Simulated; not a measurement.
## Defect calculation: Ru vacancy + Ni on the Ru site in hcp Ru

Calculation: PBE, PAW (plane waves to 420 eV). Cell and caveats: 48-site cell; 4×4×4 shifted k-points; start: the Ru site; Ru 2.72 Å away; no Hubbard U; finite-size errors of tenths of an eV; the relaxation kept the symmetry of the starting site; relaxed from one start, so a lower configuration may exist; flagged in the runs: a host that isn't quite at rest in this cell.

Neighbours after relaxation, in Å: of the emptied site: Ru 2.63, Ru 2.63, Ru 2.63, Ru 2.63, Ru 2.63, Ru 2.63, Ru 2.70, Ru 2.71 (the shell may go on); of the Ni atom: Ru 2.64, Ru 2.64, Ru 2.65, Ru 2.65, Ru 2.66, Ru 2.66, Ru 2.70, Ru 2.72 (the shell may go on).

Formation energies E_f are those of the neutral cell. Chemical conditions: host crystal and elements as references (Δμ(Ru) = 0.00 eV, Δμ(Ni) = 0.00 eV; Ni taken from its element, since no compound that bounds it was computed at this level; only phases computed here count, gases as isolated molecules at 0 K). Reference phases: Ni: fcc Ni, ferromagnetic, Ru: hcp Ru.

The name describes the start; the neighbours show where the atoms ended.

| charge | moment (μB) | largest move off a lattice site (Å) | E_f, host crystal and elements as references (eV) |
|---|---|---|---|
| 0 | not spin-polarised | 0.04 | 3.02 |

Flagged in the runs: a host that isn't quite at rest in this cell.

All states together cost about 30 core-minutes (a rough figure).
